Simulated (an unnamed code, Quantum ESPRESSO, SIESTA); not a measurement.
## Code comparison for NiO (P1, 4 atoms in the cell)

Self-consistent single point, at a second geometry (atoms moved at random). First geometry:

```yaml
crystal:
  lattice:
    - [4.28157, 2.14079, 2.14079]
    - [2.14079, 4.28157, 2.14079]
    - [2.14079, 2.14079, 4.28157]
  atoms:
    - { symbol: Ni, position: [0.00000, 0.00000, 0.00000], spin: 2.0 }
    - { symbol: Ni, position: [0.50000, 0.50000, 0.50000], spin: -2.0 }
    - { symbol: O, position: [0.25000, 0.25000, 0.25000] }
    - { symbol: O, position: [0.75000, 0.75000, 0.75000] }
```
(The spins are starting values, not results.)

Second geometry:
```yaml
crystal:
  lattice:
    - [4.28157, 2.14079, 2.14079]
    - [2.14079, 4.28157, 2.14079]
    - [2.14079, 2.14079, 4.28157]
  atoms:
    - { symbol: Ni, position: [0.00149, 0.00923, 0.00631], spin: 2.0 }
    - { symbol: Ni, position: [0.50300, 0.50493, 0.48899], spin: -2.0 }
    - { symbol: O, position: [0.23916, 0.25115, 0.25057] }
    - { symbol: O, position: [0.75635, 0.73469, 0.75413] }
```
(The spins are starting values, not results.)

Shared settings, as the unnamed code writes them: kpoints.mp_grid.grid = 7 7 7; scf.occupations.method = fermi_dirac; scf.occupations.width = 0.05 eV. Potentials and cutoffs stand in the table.

```json
[
 {"code": "unnamed code", "model": "PBE, PAW files", "ΔF from the first geometry (meV/atom)": "13.7", "pressure (GPa)": "-10.13", "largest force (eV/Å)": "0.902", "gap on the mesh (eV)": "–", "cutoff": "default"},
 {"code": "Quantum ESPRESSO", "model": "PBE, PSlibrary PAW (PBE) pseudopotentials", "ΔF from the first geometry (meV/atom)": "14.0", "pressure (GPa)": "-9.65", "largest force (eV/Å)": "0.918", "gap on the mesh (eV)": "0.951", "cutoff": "55 Ry"},
 {"code": "SIESTA", "model": "GGA PBE, numerical atomic orbitals DZP, PseudoDojo PBE standard norm-conserving potentials (rewritten from UPF to PSML)", "ΔF from the first geometry (meV/atom)": "16.4", "pressure (GPa)": "-10.89", "largest force (eV/Å)": "1.052", "gap on the mesh (eV)": "0.928", "cutoff": "grid 400 Ry"}
]
```

Size of the force on each atom (eV/Å): Sizes of forces hide their directions.

```csv
code,Ni1,Ni2,O3,O4
unnamed code,0.902,0.563,0.217,0.256
Quantum ESPRESSO,0.918,0.563,0.226,0.267
SIESTA,1.052,0.627,0.273,0.323
```

A dash marks a value that a program does not give, or that is left out as unsure.

No gap is tabulated for the unnamed code: it is not read from that output, or partly filled or unconverged empty levels leave it unsure.

Gaps are read on the mesh.

On the unnamed code's run: the magnetic order is the one reached from the typed start; others were not searched systematically.

The spread over the programs that give each value: ΔF from the first geometry within 2.7 meV/atom; pressure within 1.24 GPa; largest force within 0.150 eV/Å; gap on the mesh within 0.023 eV.

SIESTA uses small atom-centred bases, whose incompleteness enters pressures, forces and empty levels differently from a plane-wave cutoff. The unnamed code's pressure is given at a fixed set of plane waves, as the other plane-wave codes print theirs; with its correction for the finite basis it is -9.66 GPa (the shift of 0.47 GPa shows how far the cutoff is from converged). In the pressure, SIESTA (by 1.00) lies more than 1 GPa from the median of the plane-wave programs. In the force vectors, SIESTA (by 0.142) lies more than 0.08 eV/Å from the median of the plane-wave programs.

The starting cell has typed, rounded lattice constants, without a prior relaxation at this level. Its lattice was rescaled by a random factor within 2.5 % of one. For this run, on top of that: atoms moved at random.

Keys are those of the unnamed code.
